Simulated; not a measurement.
# How far to go with the k-point mesh at a smearing width of 0.3 eV: Ru (P-3m1, 2 atoms in the cell)

```
Ru
1.0
    1.35093    -2.33989     0.00000
    1.35093     2.33989     0.00000
    0.00000     0.00000     4.26716
Ru
2
Direct
  0.33333   0.66667   0.26172
  0.66667   0.33333   0.75000
```

Method: PBE (plane waves, PAW).

Base settings: basis.ecutwfc = 30.9 Ry; kpoints.mp_grid.grid = 14 14 8; hamiltonian.xc = pbe; hamiltonian.pseudopotentials = {kind: paw} (the program's default PAW files); scf.occupations.method = fermi_dirac; scf.occupations.width = 0.0073 Ry.

In this ladder: scf.occupations.width = 0.022 Ry.

Only quantities that move along the ladder and can be compared are tabulated.

The count of work is k-points × plane waves × bands × iterations; it is no time. 

The starting cell has typed, rounded lattice constants, without a prior relaxation at this level. Its lattice was rescaled by up to half a per cent. One atom was moved a little off its site on purpose. Spin polarisation is off. In the base run, with a pressure of about 7 GPa the cell is away from its equilibrium volume at this level. The program's pressure includes its estimate of the finite-basis (Pulay) stress.

```csv
kpoints.mp_grid.grid,free energy less the last step's (meV/atom),pressure (GPa),largest difference of a force vector from the last step's (eV/Å),count of work / last
5 5 3,-3.06,9.03,0.025,0.0066
6 6 3,31.47,10.92,0.049,0.0094
7 7 4,1.98,9.99,0.024,0.015
9 9 5,-2.84,9.54,0.010,0.032
10 10 6,1.19,9.80,0.007,0.040
13 13 7,0.29,9.74,0.003,0.070
15 15 9,-0.10,9.71,0.001,0.12
18 18 10,-0.01,9.71,0.000,0.21
22 22 13,0.00,9.71,0.000,0.33
27 27 15,0.00,9.71,0.000,0.57
33 33 18,0.00,9.71,0.000,1.0
```

Coarsest kpoints.mp_grid.grid that holds the free energy within 5 meV/atom of the last step, with all finer ones: 7 7 4, at 0.015 of the last step's count of work; the step before is off by 31 meV/atom.

Coarsest kpoints.mp_grid.grid that holds the forces within 0.005 eV/Å of the last step, with all finer ones: 13 13 7, at 0.070 of the last step's count of work; the step before is off by 0.007 eV/Å.

Coarsest kpoints.mp_grid.grid that holds the pressure within 0.5 GPa of the last step, with all finer ones: 7 7 4, at 0.015 of the last step's count of work; the step before is off by 1.2 GPa.

Keys are those of the program.
